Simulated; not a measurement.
Take Ir in the fcc (Cu type) structure (space group Fm-3m, No. 225; a = 3.8716 Å; relaxed with 0.1 eV smearing) as the base. Axes: x, y, z lie along the cube axes.

Calculations: PBE (plane waves to 420 eV, PAW, without spin-orbit coupling).

Strains are applied to the cell and any free atomic positions relax; under biaxial strain the out-of-plane vector relaxes too; under stress the whole cell relaxes.

One change was made to it. Results:

```csv
quantity,base,after
energy relative to the base (free energy F),0 meV/atom,+6.6 meV/atom
shortest interatomic distance,2.738 Å,2.724 Å
```

Q: What was done to the base?
A) biaxial strain −3.74 %, plane normal [001], relaxed out of plane
B) uniaxial stress, 8 GPa tension along x
C) uniaxial strain ε_zz = +3.58 %
D) uniaxial strain ε_xx = −2.89 %

A: B, uniaxial stress, 8 GPa tension along x. For comparison, the energy relative to the base in the other runs: uniaxial strain ε_xx = −2.89 % gives +23 meV/atom; uniaxial strain ε_zz = +3.58 % gives +31 meV/atom; biaxial strain −3.74 %, plane normal [001], relaxed out of plane gives +90 meV/atom.

Stability under load was not tested beyond the relaxation. The final runs are not spin-polarised.

The program is a first-principles code.
